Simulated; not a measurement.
The reference is CdGeAs2 in the chalcopyrite structure (space group I-42d, No. 122; a = 5.874 Å, c = 11.226 Å). Axes: x, y, z lie along a, b, c of the conventional cell.

Structures relaxed with LDA (PAW, scalar-relativistic without spin-orbit coupling).

Base:

Simulated powder pattern, Cu Kα1, λ = 1.54056 Å (kinematic, ideal powder, no thermal factors, no anomalous dispersion; the 14 strongest lines at most, above 2 %, up to 2θ = 90°):

```csv
2θ (°),I/Imax (%),hkl
26.68,100,(112)
35.06,3.4,(211)
43.55,25,(220)
44.62,48,(204)
51.80,30,(312)
53.68,14,(116)
63.28,7.7,(400)
66.58,3.6,(008)
69.93,5.8,(332)
71.51,11,(316)
80.71,15,(424)
82.98,7.4,(228)
86.10,6.4,(512)
87.60,3.2,(336)
```

The change: a pure shear with ε_xz = ε_zx = 0.0200, atoms relaxed at fixed cell.

After the change:

Simulated powder pattern, Cu Kα1, λ = 1.54056 Å (kinematic, ideal powder, no thermal factors, no anomalous dispersion; the 14 strongest lines at most, above 2 %, up to 2θ = 90°):

```csv
2θ (°),I/Imax (%),hkl
26.32,98,(112)
27.05,100,(1 1 -2)
43.56,50,(220)
43.70,25,(204)
44.64,47,(024)
45.58,22,(2 0 -4)
51.20,16,(312)
51.60,17,(132)
52.02,13,(1 3 -2)
52.46,14,(3 1 -2)
53.10,15,(116)
54.33,13,(1 1 -6)
63.32,7.6,(400)
79.42,7.6,(424)
```

The indices refer to the base's conventional cell; one index is shown for lines that coincide. The space group is now C2 (No. 5).

The cells carry an imposed strain or load. Whether these cells are dynamically stable was not tested.
